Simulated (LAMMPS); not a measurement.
Si (diamond structure) at 760 K and zero pressure, started from the crystal, with several potentials, in cells of their own sizes.

Interatomic potentials used:
- MEAM AlSiMgCuFe.meam: classical MD, pair style meam, file AlSiMgCuFe.meam (LAMMPS); Jelinek, Groh, Horstemeyer, Houze, Kim, Wagner, Moitra and Baskes, Phys Rev B, 85, 245102 (2012)
- MEAM Si_1.meam.spline: classical MD, pair style meam/spline, file Si_1.meam.spline (LAMMPS); Lenosky, Sadigh, Alonso, Bulatov, de la Rubia, Kim, Voter and Kress, Modell Simul Mater Sci Eng, 8, 825 (2000)
- MEAM Si_2.meam.spline: classical MD, pair style meam/spline, file Si_2.meam.spline (LAMMPS); Du, Lenosky, Hennig, Goedecker, Wilkins, Phys Stat Sol, 248, 2050 (2011)
- MEAM library.meam-Si: classical MD, pair style meam, file library.meam (library.meam-Si) (LAMMPS); Baskes, Phys Rev B, 46, 2727-2742 (1992)
- SNAP Si_Zuo_JPCA2020.quadratic.snap: MD with a machine-learned potential, pair style snap, file Si_Zuo_JPCA2020.quadratic.snap (LAMMPS); Y. Zuo, C. Chen, X, Li, Z. Deng, Y. Chen, J. Behler, G. Csányi, A. V. Shapeev, A. P. Thompson, M. A. Wood, S. P. Ong, "Performance and Cost Assessment of Machine Learning Interatomic Potentials" J. Phys. Chem. A 124, 4, 731-745 (2020)
- SNAP Si_Zuo_JPCA2020.snap: MD with a machine-learned potential, pair style snap, file Si_Zuo_JPCA2020.snap (LAMMPS); Y. Zuo, C. Chen, X, Li, Z. Deng, Y. Chen, J. Behler, G. Csányi, A. V. Shapeev, A. P. Thompson, M. A. Wood, S. P. Ong, "Performance and Cost Assessment of Machine Learning Interatomic Potentials" J. Phys. Chem. A 124, 4, 731-745 (2020)
- Si.edip: classical MD, pair style edip, file Si.edip (LAMMPS); Justo, Bazant, Kaxiras, Bulatov and Yip, Phys Rev B, 58, 2539 (1998)
- Si.sw: classical MD, pair style sw, file Si.sw (LAMMPS); Stillinger and Weber,  Phys Rev B, 31, 5262, (1985)
- Si.tersoff: classical MD, pair style tersoff, file Si.tersoff (LAMMPS); Tersoff, Phys Rev B, 37, 6991 (1988)
- Si.tersoff.mod: classical MD, pair style tersoff/mod, file Si.tersoff.mod (LAMMPS); Kumagai, Izumi, Hara and Sakai, Comp Mat Sci, 39, 457 (2007)
- Si.tersoff.modc: classical MD, pair style tersoff/mod/c, file Si.tersoff.modc (LAMMPS)
- SiCGe.tersoff-Si(D)-Ge: classical MD, pair style tersoff, file SiCGe.tersoff (SiCGe.tersoff-Si(D)-Ge) (LAMMPS); Tersoff, Phys Rev B, 39, 5566 (1989)
- SiC_1994.tersoff: classical MD, pair style tersoff, file SiC_1994.tersoff (LAMMPS); Tersoff, Phys Rev B, 49, 16349 (1994)
- SiC_Erhart-Albe.tersoff: classical MD, pair style tersoff, file SiC_Erhart-Albe.tersoff (LAMMPS); Erhart and Albe, Phys Rev B, 71, 035211 (2005)

```json
[
 {"potential": "Si.edip", "state": "crystal; no diffusion seen in 30 ps", "volume": "20.0800 ± 0.0002 Å³/atom", "first peak of g(r)": "2.35 Å, height 6.1", "coordination number": "4.00 (counted to 2.94 Å)", "mean phonon frequency": "11.6 THz", "rough cost (ms per atom and simulated ps)": "1 to 3"},
 {"potential": "MEAM AlSiMgCuFe.meam", "state": "crystal; no diffusion seen in 30 ps", "volume": "20.660 ± 0.002 Å³/atom", "first peak of g(r)": "2.38 Å, height 8.0", "coordination number": "4.00 (counted to 3.06 Å)", "mean phonon frequency": "14.7 THz", "rough cost (ms per atom and simulated ps)": "3 to 10"},
 {"potential": "MEAM Si_1.meam.spline", "state": "crystal; no diffusion seen in 30 ps", "volume": "19.525 ± 0.005 Å³/atom", "first peak of g(r)": "2.33 Å, height 5.1", "coordination number": "4.00 (counted to 2.98 Å)", "mean phonon frequency": "9.5 THz", "rough cost (ms per atom and simulated ps)": "10 to 30"},
 {"potential": "MEAM Si_2.meam.spline", "state": "crystal; no diffusion seen in 30 ps", "volume": "19.750 ± 0.003 Å³/atom", "first peak of g(r)": "2.33 Å, height 5.2", "coordination number": "4.00 (counted to 2.94 Å)", "mean phonon frequency": "9.7 THz", "rough cost (ms per atom and simulated ps)": "3 to 10"},
 {"potential": "MEAM library.meam-Si", "state": "crystal; no diffusion seen in 30 ps", "volume": "20.552 ± 0.002 Å³/atom", "first peak of g(r)": "2.37 Å, height 7.5", "coordination number": "4.00 (counted to 3.06 Å)", "mean phonon frequency": "14.2 THz", "rough cost (ms per atom and simulated ps)": "1 to 3"},
 {"potential": "SNAP Si_Zuo_JPCA2020.quadratic.snap", "state": "crystal; no diffusion seen in 9.0 ps", "volume": "20.602 ± 0.005 Å³/atom", "first peak of g(r)": "2.37 Å, height 4.9", "coordination number": "4.00 (counted to 3.02 Å)", "mean phonon frequency": "-", "rough cost (ms per atom and simulated ps)": "300 to 1000"},
 {"potential": "SNAP Si_Zuo_JPCA2020.snap", "state": "crystal; no diffusion seen in 9.0 ps", "volume": "20.587 ± 0.005 Å³/atom", "first peak of g(r)": "2.36 Å, height 4.9", "coordination number": "4.00 (counted to 2.98 Å)", "mean phonon frequency": "-", "rough cost (ms per atom and simulated ps)": "300 to 1000"},
 {"potential": "Si.sw", "state": "crystal; no diffusion seen in 30 ps", "volume": "20.1953 ± 0.0007 Å³/atom", "first peak of g(r)": "2.35 Å, height 6.0", "coordination number": "4.00 (counted to 2.98 Å)", "mean phonon frequency": "11.2 THz", "rough cost (ms per atom and simulated ps)": "1 to 3"},
 {"potential": "Si.tersoff", "state": "crystal; no diffusion seen in 30 ps", "volume": "19.915 ± 0.002 Å³/atom", "first peak of g(r)": "2.35 Å, height 5.5", "coordination number": "4.00 (counted to 2.94 Å)", "mean phonon frequency": "9.3 THz", "rough cost (ms per atom and simulated ps)": "1 to 3"},
 {"potential": "Si.tersoff.mod", "state": "crystal; no diffusion seen in 30 ps", "volume": "20.2996 ± 0.0007 Å³/atom", "first peak of g(r)": "2.35 Å, height 6.0", "coordination number": "4.00 (counted to 3.06 Å)", "mean phonon frequency": "11.0 THz", "rough cost (ms per atom and simulated ps)": "1 to 3"},
 {"potential": "Si.tersoff.modc", "state": "crystal; no diffusion seen in 30 ps", "volume": "20.3496 ± 0.0009 Å³/atom", "first peak of g(r)": "2.36 Å, height 5.8", "coordination number": "4.00 (counted to 2.98 Å)", "mean phonon frequency": "10.9 THz", "rough cost (ms per atom and simulated ps)": "1 to 3"},
 {"potential": "SiCGe.tersoff-Si(D)-Ge", "state": "crystal; no diffusion seen in 30 ps", "volume": "20.3331 ± 0.0006 Å³/atom", "first peak of g(r)": "2.35 Å, height 5.6", "coordination number": "4.00 (counted to 3.02 Å)", "mean phonon frequency": "10.6 THz", "rough cost (ms per atom and simulated ps)": "1 to 3"},
 {"potential": "SiC_1994.tersoff", "state": "crystal; no diffusion seen in 30 ps", "volume": "20.3312 ± 0.0009 Å³/atom", "first peak of g(r)": "2.35 Å, height 5.8", "coordination number": "4.00 (counted to 3.02 Å)", "mean phonon frequency": "10.5 THz", "rough cost (ms per atom and simulated ps)": "1 to 3"},
 {"potential": "SiC_Erhart-Albe.tersoff", "state": "crystal; no diffusion seen in 30 ps", "volume": "20.2991 ± 0.0009 Å³/atom", "first peak of g(r)": "2.35 Å, height 6.1", "coordination number": "4.00 (counted to 3.02 Å)", "mean phonon frequency": "11.5 THz", "rough cost (ms per atom and simulated ps)": "1 to 3"}
]
```

Costs are rough: whole-run CPU time with set-up and analysis, from shared machines, in bands a factor of about three wide.

Caution: the potential MEAM library.meam-Si is a first-neighbour MEAM set with a 4 Å cutoff, used here without a parameter file and away from the static properties it was fitted to.

States go by the mean squared displacement: a species diffuses where it passes 1.5 Å², still rises and gives D over 1e-6 cm²/s; a crystal has left its structure where atoms lie 0.35 Å off their sites on average or a cubic box changes its shape by 3 %, or the axial ratios of another lie 8 % off the starting cell's, which the potential's own relaxation can also do.

The ± values are statistical; the model's systematic error is not in them.
